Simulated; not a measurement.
# Effect of Fe on a Cr site, symmetric start on Cr

Start from a 12-atom supercell of Cr in the bcc (W type) structure (space group Im-3m, No. 229; a = 2.8143 Å; non-magnetic) at its relaxed geometry.

It is then changed as follows: one Cr atom is replaced by Fe, atoms relaxed at fixed cell.

Computed with PBEsol (PAW, without spin-orbit coupling), earlier PAW set. k-mesh 8×8×6 (Γ-centred); smearing 0.05 eV (Fermi–Dirac).

The energy gained by relaxation amounts to 0.02 eV and the largest displacement of a host atom from its site in the perfect cell is 0.02 Å. The mean distance from the defect site to its nearest host atoms stays essentially unchanged at 2.44 Å.

Final structure:

```
CELL_PARAMETERS angstrom
     -2.81432     2.81432     2.81432
      2.81432    -2.81432     2.81432
      4.22147     4.22147    -1.40716
ATOMIC_POSITIONS crystal
  Fe 0.00000 0.00000 0.00000
  Cr 0.00000 0.50000 0.00000
  Cr 0.50000 0.00000 0.00000
  Cr 0.50000 0.50000 0.00000
  Cr 0.33479 0.33479 0.33486
  Cr 0.16776 0.16776 0.66497
  Cr 0.33050 0.83463 0.33057
  Cr 0.16537 0.66950 0.66943
  Cr 0.83463 0.33050 0.33057
  Cr 0.66950 0.16537 0.66943
  Cr 0.83224 0.83224 0.33503
  Cr 0.66521 0.66521 0.66514
```

Other magnetic orders, which the real material may have, were not ruled out. The cell is small, so the values are those of an ordered compound at a high defect concentration; dilute-limit values will differ. The defect started on the symmetric site and kept its symmetry, so it may sit on a saddle. Starting moments died away, wholly or in part, for the base; another magnetic solution may exist. Spin-polarised in the final run: Fe on a Cr site; the other runs are not. Real Cr is antiferromagnetic at low temperature and ambient pressure, an order that this cell doesn't hold. The defect cell is spin-polarised and ends with 1.6 μB, a fractional moment that hangs on the mesh and smearing.
